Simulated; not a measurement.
**Alloy series in Cu**

Take Cu (space group P6_3/mmc, No. 194; a = 2.5150 Å, c = 8.2627 Å; a cell from a computed database, its experimental status unchecked) as the base.

The other end (x = 1) is Ni (space group P6_3/mmc, No. 194; ferromagnetic; a model cell): 10.40 Å³/atom, gap zero; this end may not be an ambient phase.

Ni replaces a fraction x of Cu; each row is one arrangement (x, atoms in the cell, starting space group or random), fully relaxed.

Level of theory: PBEsol (plane waves to 420 eV, PAW, scalar-relativistic without spin-orbit coupling).

Notes on the quantities. mixing energy: to 0.01 eV only: unlike meshes or grids.

```tsv
case	mixing energy	shortest interatomic distance	density
base	–	2.515 Å	9.33 g/cm³
x(Ni) = 0.25, 8 atoms, Pmmn	+0.01 eV/atom	(withheld)	9.38 g/cm³
x(Ni) = 0.5, 8 atoms, Pmm2	+0.02 eV/atom	(withheld)	9.40 g/cm³
x(Ni) = 0.625, 8 atoms, P3m1	+0.01 eV/atom	(withheld)	9.39 g/cm³
```

### Question
Complete the table.

### Answer

- x(Ni) = 0.25, 8 atoms, Pmmn, shortest interatomic distance: 2.479 Å
- x(Ni) = 0.5, 8 atoms, Pmm2, shortest interatomic distance: 2.452 Å
- x(Ni) = 0.625, 8 atoms, P3m1, shortest interatomic distance: 2.441 Å

Other magnetic orders, which the real material may have, were not ruled out. Each cell is one ordered arrangement of few atoms, which overstates ordering effects compared with a random alloy. Whether these cells are dynamically stable was not tested. Starting moments died away, wholly or in part, for x(Ni) = 0.25, 8 atoms, Pmmn; another magnetic solution may exist. Spin-polarised in the final run: Ni, CuNi and Cu3Ni5; the other runs are not. This is not the structure that Cu has at room temperature and ambient pressure. This is not the structure that Ni has at room temperature and ambient pressure.

The program is a code for electronic structure.
